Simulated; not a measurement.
## GeS in the GeS type structure (space group Pnma, No. 62; layered, stacked along the Cartesian x axis)

```
CELL_PARAMETERS angstrom
     10.09802     0.00000     0.00000
      0.00000     3.64412     0.00000
      0.00000     0.00000     4.01994
ATOMIC_POSITIONS crystal
  Ge 0.11656 0.25000 0.11180
  Ge 0.38344 0.75000 0.61180
  Ge 0.88344 0.75000 0.88820
  Ge 0.61656 0.25000 0.38820
  S  0.85427 0.25000 0.49158
  S  0.64573 0.75000 0.99158
  S  0.14573 0.75000 0.50842
  S  0.35427 0.25000 0.00842
```

Method: DFT with PBEsol-D3(BJ), PAW potentials and a 420 eV plane-wave cutoff, no SOC, earlier PAW set. k-mesh 4×9×8 (Γ-centred); smearing 0.05 eV (Fermi–Dirac).

Volume per atom: 18.49 Å³
Density: 4.70 g/cm³
Band gap: 0.56 eV (uncertain: the edges found on the path are not clean extrema)
Total energy: -2569.792 eV/atom (σ→0; compares only within this code and set-up)

Whether these cells are dynamically stable was not tested. The program warned that a D3 coordination switch lies within reach, so dispersion energies are less smooth here.
